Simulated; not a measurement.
Time series of an NVE run of AlN (zinc blende; a metastable form), cell Al32N32, with the crystal as the starting point, held near 7 GPa [in the run: it stayed crystalline; density 3.28 g/cm³]. Calculation: PBE (plane waves, PAW). Free energies are counted from the first row's. On the run's last frame a denser k-mesh moved the forces by 0.012 eV/Å rms, the static pressure by 0.11 GPa and the free energy by -15 meV/atom, which is about how far such values are converged.

| t (fs) | F − F0 (eV) | E_kin (eV) | P (GPa) | gap at the supercell's Γ (eV) |
|---|---|---|---|---|
| 0.0 | 0.000 | 2.049 | 6.99 | 3.08 |
| 72.0 | 0.055 | 1.995 | 6.86 | 2.97 |
| 144.0 | -0.187 | 2.236 | 6.91 | 3.13 |
| 216.0 | -0.522 | 2.570 | 6.68 | 3.06 |
| 288.0 | -0.668 | 2.715 | 6.72 | 3.11 |
| 360.0 | -0.459 | 2.507 | 6.68 | 3.03 |
| 432.0 | -0.484 | 2.531 | 6.79 | 3.10 |
| 504.0 | -0.200 | 2.249 | 6.66 | 3.10 |
| 576.0 | -0.285 | 2.333 | 6.75 | 3.07 |
| 648.0 | -0.293 | 2.340 | 6.70 | 3.07 |
| 720.0 | -0.605 | 2.652 | 6.49 | 3.06 |
| 792.0 | -0.659 | 2.705 | 6.63 | 3.15 |
| 864.0 | -0.479 | 2.525 | 6.54 | 3.06 |
| 936.0 | -0.494 | 2.541 | 6.65 | 3.15 |
| 1008.0 | -0.024 | 2.072 | 6.68 | 3.05 |
| 1080.0 | -0.342 | 2.389 | 6.70 | 3.09 |
| 1152.0 | -0.416 | 2.463 | 6.68 | 3.02 |
| 1224.0 | -0.606 | 2.653 | 6.74 | 3.10 |
| 1296.0 | -0.519 | 2.565 | 6.69 | 3.09 |
| 1368.0 | -0.505 | 2.551 | 6.69 | 3.07 |
| 1440.0 | -0.341 | 2.388 | 6.87 | 3.13 |
| 1512.0 | -0.294 | 2.341 | 6.79 | 3.07 |
| 1584.0 | -0.370 | 2.417 | 6.85 | 3.12 |
| 1656.0 | -0.479 | 2.525 | 6.73 | 3.05 |
| 1728.0 | -0.753 | 2.798 | 6.58 | 3.10 |
| 1800.0 | -0.483 | 2.529 | 6.56 | 3.07 |
| 1872.0 | -0.314 | 2.360 | 6.71 | 3.14 |
| 1944.0 | -0.359 | 2.404 | 6.69 | 3.10 |
| 2016.0 | -0.261 | 2.307 | 6.60 | 3.03 |
| 2088.0 | -0.368 | 2.414 | 6.66 | 3.11 |
| 2160.0 | -0.410 | 2.455 | 6.64 | 3.08 |
| 2232.0 | -0.568 | 2.613 | 6.56 | 3.12 |
| 2304.0 | -0.436 | 2.481 | 6.69 | 3.06 |
| 2376.0 | -0.562 | 2.607 | 6.67 | 3.14 |
| 2448.0 | -0.319 | 2.365 | 6.67 | 3.06 |

Task: Estimate the mean temperature and pressure of the run and judge its energy conservation.

Result: With 3N − 3 = 189 degrees of freedom, T = 2⟨E_kin⟩/((3N − 3)k_B) = 303 K over all steps; mean pressure 6.74 ± 0.01 GPa; F + E_kin drifts by -0.02 meV/atom per ps, negligible against the kinetic energy of 39 meV/atom. The gap at the supercell's Γ point averages 3.08 eV.
